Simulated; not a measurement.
Related cells compared by their band gap.

Cell A: C (diamond, Fd-3m), 2 atoms in the cell, k-point mesh 16×16×16 on the run's own vectors.
```
C
1.0
    0.00000     1.77849     1.77849
    1.77849     0.00000     1.77849
    1.77849     1.77849     0.00000
C
2
Direct
  0.25000   0.25000   0.25000
  0.00000   0.00000   0.00000
```

Cell B: C (Fm-3m), 22 atoms in the cell; this is a structure built by hand that this text hasn't matched to a measured one, k-point mesh 6×6×6 on the run's own vectors.
```
C
1.0
    0.00000     4.58602     4.58602
    4.58602     0.00000     4.58602
    4.58602     4.58602     0.00000
C
22
Direct
  0.25000   0.25000   0.25000
  0.75000   0.75000   0.75000
  0.34824   0.34824   0.34824
  0.95527   0.34824   0.34824
  0.34824   0.34824   0.95527
  0.34824   0.95527   0.34824
  0.04473   0.65176   0.65176
  0.65176   0.65176   0.65176
  0.65176   0.65176   0.04473
  0.65176   0.04473   0.65176
  0.50000   0.10392   0.50000
  0.89608   0.50000   0.10392
  0.10392   0.50000   0.89608
  0.50000   0.89608   0.50000
  0.50000   0.50000   0.10392
  0.10392   0.89608   0.50000
  0.89608   0.10392   0.50000
  0.50000   0.50000   0.89608
  0.10392   0.50000   0.50000
  0.50000   0.10392   0.89608
  0.50000   0.89608   0.10392
  0.89608   0.50000   0.50000
```

Cell C: C (P4₂/mmc), 6 atoms in the cell; this is a structure built by hand that this text hasn't matched to a measured one, k-point mesh 14×14×6 on the run's own vectors.
```xyz
6
Lattice="2.5951 0.0000 0.0000 0.0000 2.5951 0.0000 0.0000 0.0000 5.9869" Properties=species:S:1:pos:R:3 pbc="T T T"
C      0.0000     0.0000     4.4902
C      0.0000     0.0000     1.4967
C      1.2975     0.0000     5.3184
C      1.2975     0.0000     0.6685
C      0.0000     1.2975     2.3250
C      0.0000     1.2975     3.6619
```

Cell D: C (graphite, P6₃/mmc), 4 atoms in the cell, k-point mesh 18×18×6 on the run's own vectors.
```yaml
crystal:
  lattice:
    - [2.46496, 0.00000, 0.00000]
    - [-1.23248, 2.13472, 0.00000]
    - [0.00000, 0.00000, 6.73314]
  atoms:
    - { symbol: C, position: [0.66667, 0.33333, 0.75000] }
    - { symbol: C, position: [0.00000, 0.00000, 0.75000] }
    - { symbol: C, position: [0.00000, 0.00000, 0.25000] }
    - { symbol: C, position: [0.33333, 0.66667, 0.25000] }
```

All numbers come from an electronic-structure code, plane waves with PAW, the program's default PAW set, cutoff 500 eV. The structures are at rest with PBE+D3(BJ); other levels are single points on them. Neutral cells; Fermi-Dirac smearing of at most 0.05 eV in the solids, energies taken to zero width. The lattices are those relaxed with PBE+D3(BJ), so at other levels the solids can be strained. Larger cells are relaxed from a start prepared with the learned potential CHGNet, on a coarser mesh till forces fall under 0.03 eV/Å, which some starts already meet. The structures are the rest points that the relaxations reached, not proven lowest. A dispersion term ran beside these levels; it doesn't touch the electrons. Gaps are highest filled to lowest empty Kohn-Sham level on the run's k-point mesh, states of defects and surfaces included; edges off the mesh make the true gap smaller, and under 0.08 eV counts as none.

Problem. What does r2SCAN give for the band gap of each cell (eV)?

Solution. 
```tsv
cell	r2SCAN
A	4.37 (indirect)
B	2.69
C	none
D	none
```

With r2SCAN the value is lowest for C and D and highest for A.
